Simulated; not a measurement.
Results of BLYP (plane waves, PAW) for AlB2-type AlB2.

Numerical settings: plane-wave cutoff 520 eV, 24×24×18 k mesh (along the axes of the cell as run), Fermi–Dirac smearing 0.05 eV, scalar-relativistic PAW data made under PBE.

Properties against volume:

Shape and atoms are relaxed at each volume.

```csv
V (Å³/atom),P (GPa),c (Å),a (Å)
8.436,7.07,3.275,2.987
8.612,3.35,3.307,3.004
8.788,0.00,3.339,3.019
8.964,-3.01,3.371,3.035
9.140,-5.73,3.403,3.050
```

Note: the bulk modulus comes from volumes at which shape and atoms were relaxed.
